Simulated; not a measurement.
# Hf3N4, pressure series

The parent structure is Hf₃N₄ (space group R-3m, No. 166; a = 3.385 Å, c = 24.946 Å (hexagonal axes); a cell from a computed database, its experimental status unchecked).

Cell and atoms are relaxed at each pressure.

The values are results of PBEsol, no spin-orbit coupling, not measurements.

Notes on the quantities. enthalpy: H = E + PV relative to the base's energy.

| case | enthalpy | hole mass | volume per atom |
|---|---|---|---|
| base | – | 0.28 mₑ along c, 0.38 mₑ across (at Γ) | 11.78 Å³ |
| pressure 0.3 GPa | +0.02 eV/atom | 0.28 mₑ along c, 0.38 mₑ across (at Γ) | 11.77 Å³ |
| pressure 0.7 GPa | +0.05 eV/atom | 0.31 mₑ along c, 0.40 mₑ across (at Γ) | 11.75 Å³ |
| pressure 1.5 GPa | +0.11 eV/atom | 0.30 mₑ along c, 0.38 mₑ across (at Γ) | 11.71 Å³ |

Spin-orbit coupling, missing from the scalar runs, can matter with Hf. The levels and masses belong to the bands next to the band gap. Load acts through the strain it causes; cell and atoms are relaxed under it. Masses are band curvatures over ±0.01 Å⁻¹ around the edge; their small, uneven changes between these pressures are most likely numerical scatter and show no pressure trend. No phonon test of stability was made.
